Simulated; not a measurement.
A structure of Ti2(Al,Ga)C alloy cell AlGaTi4C2 (211 MAX phase start) off equilibrium:

```yaml
crystal:
  lattice:
    - [3.07221, 0.00000, 0.00000]
    - [0.00000, 5.31876, 0.00000]
    - [0.00000, 0.00000, 13.55512]
  atoms:
    - { symbol: Ti, position: [0.00000, 0.33350, 0.08440] }
    - { symbol: Ti, position: [0.50000, 0.83301, 0.08421] }
    - { symbol: Ti, position: [0.50000, 0.16650, 0.91560] }
    - { symbol: Ti, position: [0.00000, 0.66699, 0.91579] }
    - { symbol: Ti, position: [0.50000, 0.16650, 0.58440] }
    - { symbol: Ti, position: [0.00000, 0.66699, 0.58421] }
    - { symbol: Ti, position: [0.00000, 0.33350, 0.41560] }
    - { symbol: Ti, position: [0.50000, 0.83301, 0.41579] }
    - { symbol: Al, position: [0.00000, 0.33297, 0.75000] }
    - { symbol: Ga, position: [0.50000, 0.83361, 0.75000] }
    - { symbol: Al, position: [0.50000, 0.16703, 0.25000] }
    - { symbol: Ga, position: [0.00000, 0.66639, 0.25000] }
    - { symbol: C, position: [0.00000, 0.99974, 0.99995] }
    - { symbol: C, position: [0.50000, 0.50026, 0.00005] }
    - { symbol: C, position: [0.00000, 0.99974, 0.50005] }
    - { symbol: C, position: [0.50000, 0.50026, 0.49995] }
```

Level of theory: PBE (plane waves to 420 eV, PAW). No spin–orbit coupling; the runs are not spin-polarised. Its k-point mesh 10×6×3, Fermi–Dirac width 0.05 eV.

What forces act on the atoms (eV/Å, in the order given), and what is the pressure?


| atom | Fx | Fy | Fz |
|---|---|---|---|
| Ti1 | 0.000 | 0.013 | -0.102 |
| Ti2 | 0.000 | 0.009 | 0.079 |
| Ti3 | 0.000 | -0.013 | 0.102 |
| Ti4 | 0.000 | -0.009 | -0.079 |
| Ti5 | 0.000 | -0.013 | -0.102 |
| Ti6 | 0.000 | -0.009 | 0.079 |
| Ti7 | 0.000 | 0.013 | 0.102 |
| Ti8 | 0.000 | 0.009 | -0.079 |
| Al9 | 0.000 | -0.016 | 0.000 |
| Ga10 | 0.000 | 0.024 | 0.000 |
| Al11 | 0.000 | 0.016 | 0.000 |
| Ga12 | 0.000 | -0.024 | 0.000 |
| C13 | 0.000 | 0.024 | -0.030 |
| C14 | 0.000 | -0.024 | 0.030 |
| C15 | 0.000 | 0.024 | 0.030 |
| C16 | 0.000 | -0.024 | -0.030 |

Pressure: 0.40 GPa.
